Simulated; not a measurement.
Amorphous Nb20O50, 70 atoms at 4.43 g/cm³, one PBE-relaxed geometry, zone centre. Methods: PBE, scalar-relativistic without spin-orbit coupling; r2SCAN, scalar-relativistic without spin-orbit coupling; HSE06, scalar-relativistic without spin-orbit coupling. Plane waves to 420 eV (r2SCAN 500 eV); exact exchange is cut at the cell's faces. At PBE the levels at the filled edge of the gap are localised (band-tail or defect states). All rungs ran without spin polarisation.

A CHGNet melt-quench gave the starting glass, which DFT then relaxed. O atoms were pushed apart under 1.9 Å during the dynamics, to hinder bonds among them. The hot cell started wider than the set density and was brought back towards it in steps. It is the lowest in DFT energy of 2 quenches. It is a model cell: composition and starting density were chosen by hand, and all elements were melted together. No dispersion term was used. Its density started from a set value of 4.55 and ended at 4.43 g/cm³. The quench (nominally 420 K/ps over its main leg) was far faster than any real one, so the model tends to hold more defects than a real film. Values belong to this one cell and scatter from quench to quench. Volume and shape were free in the relaxation. On a 2×2×2 Γ-centred mesh force components of up to 0.13 eV/Å stay, since the relaxation ran on the zone centre alone.

The relaxation ran on the zone centre alone. At PBE the level gap is 2.72 eV on a 2×2×2 Γ-centred mesh, and the spacing at the zone centre alone 2.80 eV.

Problem. What zone-centre spacing does r2SCAN give, roughly?

Solution. 3.17 eV (+0.37 eV against PBE).

Problem. What zone-centre spacing does HSE06 give, roughly?

Solution. 4.19 eV (+1.39 eV against PBE).

The highest filled and the lowest empty state spread over these numbers of atoms (participation numbers): PBE: 14.0 and 20.0; r2SCAN: 14.3 and 18.6; HSE06: 12.3 and 22.1.
